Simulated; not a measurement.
Base system: PbTiO3 in the cubic perovskite structure (space group Pm-3m, No. 221; a = 3.920 Å).

The values are results of PBEsol/PAW, no spin-orbit coupling, earlier PAW set, not measurements.

Base values:

```
Property                          Value
-------------------  ------------------
Magnetic state       not spin-polarised
Lattice parameter a            392.0 pm
```

The change: C takes the place of Pb on all its sites, then cell and atoms are relaxed.

### Question
Predict the new magnetic state.

### Answer
The magnetic state changes from not spin-polarised to antiferromagnetic (moments cancel).

### Question
What happens to the lattice parameter a?

### Answer
The lattice parameter a shrinks by 12.8 pm to 379.2 pm.

Other magnetic orders, which the real material may have, were not ruled out. No phonon test of stability was made. Seeded moments were not kept for Pb → C. No Hubbard U is applied, and correlation can decide whether such a compound is a metal. Spin-polarised in the final run: TiCO3; the other runs are not. Many cubic perovskites are stable only at high temperature; tilts and polar distortions were not tested. This is not the structure that PbTiO3 has at room temperature and ambient pressure.
